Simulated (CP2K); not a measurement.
## Input and output of a self-consistent single point for KCaF3 (P4mm, 5 atoms in the cell) (CP2K)

Level of theory: PBEsol, GPW, DZVP-MOLOPT-SR-GTH basis, GTH-PBE potentials (GTH_POTENTIALS) (CP2K).

The input file:

```
&GLOBAL
  PROJECT bulk
  RUN_TYPE ENERGY_FORCE
  PRINT_LEVEL MEDIUM
&END GLOBAL
&FORCE_EVAL
  METHOD Quickstep
  STRESS_TENSOR ANALYTICAL
  &DFT
    BASIS_SET_FILE_NAME BASIS_MOLOPT
    POTENTIAL_FILE_NAME GTH_POTENTIALS
    &QS
      METHOD GPW
      EPS_DEFAULT 1E-10
    &END QS
    &MGRID
      CUTOFF 550
      REL_CUTOFF 50
      NGRIDS 5
    &END MGRID
    &SCF
      SCF_GUESS ATOMIC
      EPS_SCF 1E-7
      MAX_SCF 100
      ADDED_MOS 8
      &DIAGONALIZATION
        ALGORITHM STANDARD
      &END DIAGONALIZATION
      &MIXING
        METHOD BROYDEN_MIXING
        ALPHA 0.2
        NBUFFER 8
      &END MIXING
    &END SCF
    &KPOINTS
      SCHEME MONKHORST-PACK 3 3 3
    &END KPOINTS
    &XC
      &XC_FUNCTIONAL
        &PBE
          PARAMETRIZATION PBESOL
        &END PBE
      &END XC_FUNCTIONAL
    &END XC
    &PRINT
      &MO
        EIGENVALUES T
        OCCUPATION_NUMBERS T
        NDIGITS 8
        FILENAME mo
        &EACH
          QS_SCF 0
        &END EACH
        ADD_LAST NUMERIC
      &END MO
      &MULLIKEN ON
      &END MULLIKEN
    &END PRINT
  &END DFT
  &SUBSYS
    &CELL
      A 4.46828500 0.00000000 0.00000000
      B 0.00000000 4.46828500 0.00000000
      C 0.00000000 0.00000000 4.46828500
      PERIODIC XYZ
    &END CELL
    &COORD
      SCALED
      K        0.50000000     0.50000000     0.51119000
      Ca       0.00000000     0.00000000     0.00000000
      F        0.00000000     0.50000000     0.00000000
      F        0.50000000     0.00000000     0.00000000
      F        0.00000000     0.00000000     0.50000000
    &END COORD
    &KIND K
      BASIS_SET DZVP-MOLOPT-SR-GTH-q9
      POTENTIAL GTH-PBE-q9
    &END KIND
    &KIND Ca
      BASIS_SET DZVP-MOLOPT-SR-GTH-q10
      POTENTIAL GTH-PBE-q10
    &END KIND
    &KIND F
      BASIS_SET DZVP-MOLOPT-SR-GTH-q7
      POTENTIAL GTH-PBE-q7
    &END KIND
  &END SUBSYS
  &PRINT
    &FORCES ON
    &END FORCES
    &STRESS_TENSOR ON
    &END STRESS_TENSOR
  &END PRINT
&END FORCE_EVAL
```

Log, with long lists cut:

```
 GLOBAL| Method name                                                        CP2K
 GLOBAL| Project name                                                       bulk
 GLOBAL| Run type                                                   ENERGY_FORCE

 CELL| Volume [angstrom^3]:                                            89.211861
 CELL| Vector a [angstrom]:       4.468     0.000     0.000   |a| =     4.468285
 CELL| Vector b [angstrom]:       0.000     4.468     0.000   |b| =     4.468285
 CELL| Vector c [angstrom]:       0.000     0.000     4.468   |c| =     4.468285
 CELL| Angle (b,c), alpha [degree]:                                    90.000000
 CELL| Angle (a,c), beta  [degree]:                                    90.000000
 CELL| Angle (a,b), gamma [degree]:                                    90.000000
 CELL| Numerically orthorhombic:                                             YES
 CELL| Periodicity                                                           XYZ

 DFT| Spin restricted Kohn-Sham (RKS) calculation                            RKS
 DFT| Multiplicity                                                             1
 DFT| Number of spin states                                                    1
 DFT| Charge                                                                   0
 DFT| XC density smoothing                                                  NONE
 DFT| XC derivatives                                                          PW

 QS| Method:                                                                 GPW
 QS| Density plane wave grid type                        NON-SPHERICAL FULLSPACE
 QS| Number of grid levels:                                                    5
 QS| Density cutoff [a.u.]:                                                275.0
 QS| Multi grid cutoff [a.u.]: 1) grid level                               275.0
   [... lines left out ...]
 BRILLOUIN| Wavefunction type                                            COMPLEX
 BRILLOUIN| List of Kpoints [2 Pi/Bohr]                                       14
 BRILLOUIN| Number           Weight            X              Y              Z
 BRILLOUIN|     1           0.07407       -0.33333       -0.33333       -0.33333
 BRILLOUIN|     2           0.07407       -0.33333       -0.33333        0.00000
 BRILLOUIN|     3           0.07407       -0.33333       -0.33333        0.33333
   [... 11 lines left out ...]
 *******************************************************************************

 Extrapolation method: initial_guess

 Re-scaling the density matrix to get the right number of electrons
                  # Electrons              Trace(P)               Scaling factor
                           40                40.000                        1.000

 Number of electrons:                                                         40
 Number of occupied orbitals:                                                 20
 Number of molecular orbitals:                                                28

 Number of orbital functions:                                                 67
 Number of independent orbital functions:                                     67
 SCF WAVEFUNCTION OPTIMIZATION

  Step     Update method      Time    Convergence         Total energy    Change
     1 NoMix/Diag. 0.20E+00      -     2.05935896      -137.6814368999 -1.38E+02
     2 Broy./Diag. 0.20E+00      -     0.04499879      -133.3961842936  4.29E+00
     3 Broy./Diag. 0.20E+00      -     0.04456930      -136.1935622146 -2.80E+00
     4 Broy./Diag. 0.20E+00      -     0.02933027      -137.7330959349 -1.54E+00
     5 Broy./Diag. 0.20E+00      -     0.02329683      -137.3192455705  4.14E-01
     6 Broy./Diag. 0.20E+00      -     0.00359145      -137.7134311435 -3.94E-01
     7 Broy./Diag. 0.20E+00      -     0.00245125      -137.6894862028  2.39E-02
   [... 6 lines left out ...]
    14 Broy./Diag. 0.20E+00      -     0.00000118      -137.7167331071 -3.48E-06
    15 Broy./Diag. 0.20E+00      -     0.00000085      -137.7167372329 -4.13E-06
    16 Broy./Diag. 0.20E+00      -     0.00000055      -137.7167396749 -2.44E-06
    17 Broy./Diag. 0.20E+00      -     0.00000012      -137.7167404100 -7.35E-07
    18 Broy./Diag. 0.20E+00      -     0.00000003      -137.7167404707 -6.07E-08
  *** SCF run converged in    18 steps ***

  Electronic density on regular grids:        -39.9999999958        0.0000000042
  Core density on regular grids:               39.9999999986       -0.0000000014
  Total charge density on r-space grids:        0.0000000029
  Total charge density g-space grids:           0.0000000029

  Overlap energy of the core charge distribution:               0.00000000000000
  Self energy of the core charge distribution:               -322.39349139203688
  Core Hamiltonian energy:                                     84.72381300365886
  Hartree energy:                                             123.22803749881128
  Exchange-correlation energy:                                -23.27509958114767

  Total energy:                                              -137.71674047071443

                     Mulliken Population Analysis

 #  Atom  Element  Kind  Atomic population                           Net charge
       1     K        1          8.092908                              0.907092
       2     Ca       2          8.960588                              1.039412
       3     F        3          7.648849                             -0.648849
       4     F        3          7.648849                             -0.648849
       5     F        3          7.648805                             -0.648805
 # Total charge                             40.000000                 -0.000000

 ENERGY| Total FORCE_EVAL ( QS ) energy [hartree]           -137.716740426574802

 FORCES| Atomic forces [hartree/bohr]
 FORCES|   Atom     x               y               z               |f|
 FORCES|      1  1.16673092E-10  1.16677896E-10 -2.09632658E-04   2.09632658E-04
 FORCES|      2  6.20130860E-11  6.20221880E-11  8.77821104E-04   8.77821104E-04
 FORCES|      3  1.38306044E-09  1.58980424E-09  6.24332139E-04   6.24332139E-04
 FORCES|      4  1.58979987E-09  1.38305668E-09  6.24323220E-04   6.24323220E-04
 FORCES|      5  1.05361725E-09  1.05361461E-09 -2.38479641E-03   2.38479641E-03
 FORCES| Sum     4.20516374E-09  4.20517562E-09 -4.67952601E-04
 FORCES| Total atomic force                                       4.67952601E-04

 STRESS| Analytical stress tensor [bar]
 STRESS|                        x                   y                   z
 STRESS|      x       -1.04881378994E+04   6.15362122782E-04   5.72262557532E-04
 STRESS|      y        6.15362122782E-04  -1.04881157239E+04   5.72264024231E-04
 STRESS|      z        5.72262557532E-04   5.72264024231E-04  -1.05051918872E+04
 STRESS| 1/3 Trace                                            -1.04938151702E+04
```

The run converged in 18 iterations. The forces along z don't sum to zero as they should: the leftover is larger than the force on K, so the size and sign of that small force can't be trusted.

The starting cell comes from a database of computed structures (which also holds hypothetical and non-ambient phases and stackings), without a prior relaxation at this level. Its lattice was rescaled by up to half a per cent. The K atom was moved a little along z off the centre of the cubic perovskite cell on purpose, which is what lowers the symmetry to P4mm. Values carry the incompleteness of an atom-centred basis. The potentials were made for another functional than the one used.
